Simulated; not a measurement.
Consider a 32-atom cell of (Ga,Zn)(P,S) started in the zinc blende structure, site fractions Ga 0.500, Zn 0.500, P 0.500, S 0.500, short-range order -0.33 among the nearest mixed sites of the first mixed sublattice (0 is random, a negative value favours unlike neighbours), space group P222_1 at the end, an ordered arrangement that its symmetry holds. Its start:

```yaml
crystal:
  lattice:
    - [-5.49173, 5.49270, 5.49283]
    - [5.49173, -5.49270, 5.49283]
    - [5.49173, 5.49270, -5.49283]
  atoms:
    - { symbol: Ga, position: [0.99073, 0.24073, 0.75000] }
    - { symbol: Zn, position: [0.00251, 0.50251, 0.50000] }
    - { symbol: Ga, position: [0.99073, 0.74073, 0.25000] }
    - { symbol: Zn, position: [0.24749, 0.99749, 0.75000] }
    - { symbol: Zn, position: [0.00251, 0.00251, 0.00000] }
    - { symbol: Ga, position: [0.25927, 0.25927, 0.50000] }
    - { symbol: Zn, position: [0.24749, 0.49749, 0.25000] }
    - { symbol: Ga, position: [0.49073, 0.74073, 0.75000] }
    - { symbol: Ga, position: [0.25927, 0.75927, 0.00000] }
    - { symbol: Zn, position: [0.50251, 0.00251, 0.50000] }
    - { symbol: Ga, position: [0.49073, 0.24073, 0.25000] }
    - { symbol: Zn, position: [0.74749, 0.49749, 0.75000] }
    - { symbol: Zn, position: [0.50251, 0.50251, 0.00000] }
    - { symbol: Ga, position: [0.75927, 0.75927, 0.50000] }
    - { symbol: Zn, position: [0.74749, 0.99749, 0.25000] }
    - { symbol: Ga, position: [0.75927, 0.25927, 0.00000] }
    - { symbol: S, position: [0.24452, 0.50000, 0.99452] }
    - { symbol: P, position: [0.24710, 0.75000, 0.74710] }
    - { symbol: S, position: [0.24452, 0.00000, 0.49452] }
    - { symbol: S, position: [0.50548, 0.25000, 0.00548] }
    - { symbol: P, position: [0.24710, 0.25000, 0.24710] }
    - { symbol: P, position: [0.50290, 0.50000, 0.75290] }
    - { symbol: S, position: [0.50548, 0.75000, 0.50548] }
    - { symbol: S, position: [0.74452, 0.00000, 0.99452] }
    - { symbol: P, position: [0.50290, 0.00000, 0.25290] }
    - { symbol: P, position: [0.74710, 0.25000, 0.74710] }
    - { symbol: S, position: [0.74452, 0.50000, 0.49452] }
    - { symbol: S, position: [0.00548, 0.75000, 0.00548] }
    - { symbol: P, position: [0.74710, 0.75000, 0.24710] }
    - { symbol: P, position: [0.00290, 0.00000, 0.75290] }
    - { symbol: S, position: [0.00548, 0.25000, 0.50548] }
    - { symbol: P, position: [0.00290, 0.50000, 0.25290] }
```

The mixing enthalpy is taken against the end members in the zinc blende type, relaxed in the same cell and mesh.

All values below come from PBE (plane waves to 420 eV, PAW). Spin–orbit coupling is left out; PBE gaps are too small against experiment. Its k-point mesh 3×3×3, Fermi–Dirac width 0.01 eV.

```json
[
 {"end member": "GaP", "weight": "0.500", "volume per atom (Å³)": "20.88", "PBE gap (eV)": "1.57"},
 {"end member": "ZnS", "weight": "0.500", "volume per atom (Å³)": "20.19", "PBE gap (eV)": "2.01"}
]
```

Question: Predict the alloy's volume, bond lengths, mixing enthalpy and gap.

Answer: 
- volume per atom = 20.70 Å³
- Ga–P bonds (within 1.22 times the sum of covalent radii) = 2.341 Å on average, from 2.341 to 2.341 (16)
- Ga–S bonds (within 1.22 times the sum of covalent radii) = 2.417 Å on average, from 2.417 to 2.417 (16)
- P–Zn bonds (within 1.22 times the sum of covalent radii) = 2.335 Å on average, from 2.335 to 2.335 (16)
- S–Zn bonds (within 1.22 times the sum of covalent radii) = 2.426 Å on average, from 2.426 to 2.426 (16)
- mixing enthalpy per site of the first mixed sublattice = 149 meV
- departure of the mean lattice parameter from Vegard's line = +0.3 %
- PBE gap over the mesh and listed points off it = 1.15 eV
